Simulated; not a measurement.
The parent structure is KNbO3 in the cubic perovskite structure (space group Pm-3m, No. 221; a = 3.986 Å). Axes: x, y, z lie along the cube axes.

Now apply this change: the cell is stretched by 4.33 % along y with no lateral relaxation, atoms relaxed at fixed cell.

Levels (PAW): PBEsol (420 eV, without spin-orbit coupling); HSE06 (420 eV, without spin-orbit coupling).

The geometry is relaxed with PBEsol.

| Property | Result |
|---|---|
| PBEsol band gap | 1.41 eV |

With HSE06 at the same geometry, the band gap grows by 1.27 eV (1.41 eV → 2.68 eV).

Single points use the geometry relaxed with PBEsol. The hybrid gap comes from the SCF mesh plus the semilocal run's edge points and a few special points and is an upper bound. The cells carry an imposed strain or load. Whether these cells are dynamically stable was not tested. Many cubic perovskites are stable only at high temperature; tilts and polar distortions were not tested. This is not the structure that KNbO3 has at room temperature and ambient pressure.
